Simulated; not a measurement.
Step 1 of the relaxation of Ru vacancy + Cu on the Ru site in hcp Ru, charge 0: positions (Å) and forces (eV/Å). Level of theory: PBE, PAW (plane waves to 420 eV). 4×4×4 shifted k-points, no spin polarisation. The relaxation began from host sites. No random moves were made, so the site's symmetry is held.

```
47
Lattice="8.1642 0.0000 0.0000 0.0000 9.4272 0.0000 0.0000 0.0000 8.5861" Properties=species:S:1:pos:R:3:forces:R:3 pbc="T T T"
Ru     0.0000     3.1429     3.2198   -0.0291   -0.3895    0.2389
Ru     1.3607     0.7861     3.2198   -0.3175    0.3596    0.0724
Cu     1.3607     3.9275     1.0733   -0.0553   -0.1110    0.0000
Ru     0.0000     1.5707     5.3663    0.0052    0.0574    0.0000
Ru     0.0000     3.1429     7.5128   -0.0291   -0.3895   -0.2389
Ru     1.3607     0.7861     7.5128   -0.3175    0.3596   -0.0724
Ru     1.3607     3.9275     5.3663   -0.0947   -0.0572    0.0000
Ru     0.0000     6.2843     1.0733   -0.0632    0.0557    0.0000
Ru     0.0000     7.8565     3.2198   -0.0365    0.1878   -0.0289
Ru     1.3607     5.4997     3.2198    0.0518   -0.2132    0.2589
Ru     1.3607     8.6411     1.0733   -0.0629    0.0502    0.0000
Ru     0.0000     6.2843     5.3663    0.0276    0.0400    0.0000
Ru     0.0000     7.8565     7.5128   -0.0365    0.1878    0.0289
Ru     1.3607     5.4997     7.5128    0.0518   -0.2132   -0.2589
Ru     1.3607     8.6411     5.3663    0.0584    0.1658    0.0000
Ru     2.7214     1.5707     1.0733    0.2570   -0.1468    0.0000
Ru     2.7214     3.1429     3.2198   -0.3197   -0.0570    0.2435
Ru     4.0821     0.7861     3.2198    0.0118   -0.1289    0.0111
Ru     4.0821     3.9275     1.0733    0.3437    0.0608    0.0000
Ru     2.7214     1.5707     5.3663   -0.0114   -0.0264    0.0000
Ru     2.7214     3.1429     7.5128   -0.3197   -0.0570   -0.2435
Ru     4.0821     0.7861     7.5128    0.0118   -0.1289   -0.0111
Ru     4.0821     3.9275     5.3663    0.0125   -0.1320    0.0000
Ru     2.7214     6.2843     1.0733   -0.0666    0.4731    0.0000
Ru     2.7214     7.8565     3.2198    0.0027   -0.0224   -0.0179
Ru     4.0821     5.4997     3.2198   -0.0468    0.0074    0.0927
Ru     4.0821     8.6411     1.0733   -0.2800    0.0587    0.0000
Ru     2.7214     6.2843     5.3663   -0.0947    0.0381    0.0000
Ru     2.7214     7.8565     7.5128    0.0027   -0.0224    0.0179
Ru     4.0821     5.4997     7.5128   -0.0468    0.0074   -0.0927
Ru     4.0821     8.6411     5.3663   -0.0544    0.0515    0.0000
Ru     5.4428     1.5707     1.0733   -0.2654   -0.0508    0.0000
Ru     5.4428     3.1429     3.2198    0.1627   -0.0791   -0.0001
Ru     6.8035     0.7861     3.2198    0.4166    0.2204   -0.0073
Ru     6.8035     3.9275     1.0733   -0.3881   -0.0695    0.0000
Ru     5.4428     1.5707     5.3663    0.0172    0.0013    0.0000
Ru     5.4428     3.1429     7.5128    0.1627   -0.0791    0.0001
Ru     6.8035     0.7861     7.5128    0.4166    0.2204    0.0073
Ru     6.8035     3.9275     5.3663    0.2132   -0.1471    0.0000
Ru     5.4428     6.2843     1.0733    0.4138   -0.0106    0.0000
Ru     5.4428     7.8565     3.2198   -0.0207   -0.0638    0.0394
Ru     6.8035     5.4997     3.2198    0.0446    0.0766    0.1189
Ru     6.8035     8.6411     1.0733    0.2289   -0.1140    0.0000
Ru     5.4428     6.2843     5.3663    0.0509   -0.0867    0.0000
Ru     5.4428     7.8565     7.5128   -0.0207   -0.0638   -0.0394
Ru     6.8035     5.4997     7.5128    0.0446    0.0766   -0.1189
Ru     6.8035     8.6411     5.3663   -0.0311    0.1039    0.0000
```

The cell's energy here lies 0.12 eV above the relaxed end, reached after 4 steps.
